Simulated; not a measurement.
Starting structure for a constructed model of the (100) surface of fcc Cu, a pseudomorphic layer of Cr in the host's stacking (bottom of the slab: a bare face, its two planes held).

```
CELL_PARAMETERS angstrom
      2.56680     0.00000     0.00000
      0.00000     2.56680     0.00000
      0.00000     0.00000    27.50000
ATOMIC_POSITIONS crystal
  Cu 0.50000 0.50000 0.29552
  Cu 0.00000 0.00000 0.36152
  Cu 0.50000 0.50000 0.42752
  Cu 0.00000 0.00000 0.49352
  Cu 0.50000 0.50000 0.55952
  Cu 0.00000 0.00000 0.62552
  Cr 0.50000 0.50000 0.70448
```

Computed with PBE (plane waves to 420 eV, PAW).

Model: 7-atom slab, 11.2 Å thick at the start, 15x15x1 mesh, Fermi-Dirac 0.1 eV, dipole correction, 2 atoms held, the rest relaxed; symmetry of the start imposed; spin-polarised, no spin-orbit, no U. Held atoms (counted from 1): 1, 2.

**Question.** Which atoms move most when this structure relaxes, how far, and what energy is gained?

**Answer.** the energy falls by 0.18 eV. The Cr atom was started at 3 μB but lost its moment, so these moves and this energy are those of a non-magnetic Cr layer. With one Cr atom a cell, antiferromagnetic order within the layer, which Cr tends to favour, could not form; a magnetic layer may relax quite differently. It is one candidate, not shown to be the stable structure of the face. Moves over a fifth of the largest (Å, atoms counted from 1):

```
atom    Δx    Δy     Δz
----  ----  ----  -----
Cr7   0.00  0.00  -0.31
```

Path of the relaxation:

| step | E − E_final (eV) | largest force component (eV/Å) |
|---|---|---|
| 1 | 0.178 | 0.871 |
| 2 | 0.018 | 0.327 |
| 3 | 0.000 | 0.039 |
| 4 | 0.000 | 0.013 |
